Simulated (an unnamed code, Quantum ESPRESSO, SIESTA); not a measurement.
**One structure in several programs: CsTlF3 (R3m, 5 atoms in the cell)**

Relaxation of cell and atoms.

```
CELL_PARAMETERS angstrom
      3.38694     1.95545     2.76513
     -3.38694     1.95545     2.76513
      0.00000    -3.91091     2.76513
ATOMIC_POSITIONS crystal
  Cs 0.04723 0.04723 0.04723
  Tl 0.54689 0.54689 0.54689
  F  0.54650 0.54650 0.04688
  F  0.04688 0.54650 0.54650
  F  0.54650 0.04688 0.54650
```

Shared settings, as the unnamed code writes them: kpoints.mp_grid.grid = 6 6 6; scf.occupations.method = gaussian; scf.occupations.width = 0.0147 Ry. Potentials and cutoffs stand in the table.

```json
[
 {"code": "SIESTA", "model": "LDA PW92, numerical atomic orbitals DZP, PseudoDojo LDA standard norm-conserving potentials (rewritten from UPF to PSML)", "final volume (Å³/atom)": "19.97", "cutoff": "grid 400 Ry"},
 {"code": "unnamed code", "model": "LDA (PW92), PAW files made with PBE", "final volume (Å³/atom)": "19.63", "cutoff": "default"},
 {"code": "Quantum ESPRESSO", "model": "LDA (PZ), GBRV 1.5 ultrasoft (LDA) pseudopotentials", "final volume (Å³/atom)": "19.53", "cutoff": "40 Ry"}
]
```

On the unnamed code's run: spin-orbit coupling is off.

All runs are without spin polarisation. With one Tl in the cell, every Tl is alike (formally Tl²⁺), so the charge order into Tl⁺ and Tl³⁺ of real CsTlF3 can't form. The volumes are those of this constrained, hypothetical cell.

The spread over the programs that give each value: final volume within 0.44 Å³/atom.

SIESTA uses small atom-centred bases, whose incompleteness enters pressures, forces and empty levels differently from a plane-wave cutoff. The same LDA comes in different parametrisations, which differ slightly. The programs treat the finite-basis stress differently while the cell relaxes: the unnamed code adds an estimate of it.

The starting cell comes from a database of computed structures (which also holds hypothetical and non-ambient phases and stackings), without a prior relaxation at this level.

Keys are those of the unnamed code.
